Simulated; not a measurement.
Base system: NaF in the rock salt structure (space group Fm-3m, No. 225).

```xyz
2
Lattice="0.0000 2.3506 2.3506 2.3506 0.0000 2.3506 2.3506 2.3506 0.0000" Properties=species:S:1:pos:R:3 pbc="T T T"
Na     0.0000     0.0000     0.0000
F      2.3506     2.3506     2.3506
```

Cartesian axes are those of the cell as printed.

Level of theory: PBE, PAW, 420 eV (no SOC).

Perturbation: a pure shear with ε_xy = ε_yx = 0.0086, atoms relaxed at fixed cell.

Predict the stress tensor and what it implies for the stiffness.

Stress of the strained cell less that of the base (GPa, compression positive):
```
   0.00   -0.46    0.00
  -0.46    0.00    0.00
   0.00    0.00   -0.01
```

Then −Δσ/γ with γ = 2ε = 0.0172 gives relaxed-ion elastic constants: C66 ≈ 27 GPa.

No phonon test of stability was made.
